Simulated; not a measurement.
Consider LiNbO$_{3}$ in its high-temperature paraelectric phase, not the ferroelectric R3c ground state (space group R-3c, No. 167; a = 5.185 Å, c = 13.689 Å (hexagonal axes)).

Method: r2SCAN (plane waves to 500 eV, PAW, spin-orbit coupling left out).

Base values:

| Property | Result |
|---|---|
| Volume per atom | 10.62 Å³ |
| Smallest direct gap | 3.09 eV |
| Band gap | 2.97 eV |

Modification: a negative pressure, −2 GPa.

### Question
What does the calculation give for the volume per atom after the change?

### Answer
The volume per atom grows by 0.14 Å³ to 10.76 Å³.

### Question
What happens to the smallest direct gap?

### Answer
The smallest direct gap falls by 0.03 eV (3.09 eV → 3.06 eV).

### Question
What does the calculation give for the band gap after the change?

### Answer
The band gap decreases by 0.04 eV (2.97 eV → 2.93 eV).

Load acts through the strain it causes; cell and atoms are relaxed under it. The symmetry R-3c was kept throughout, so the polar distortion to the ferroelectric phase could not set in.

The program is an electronic-structure code.
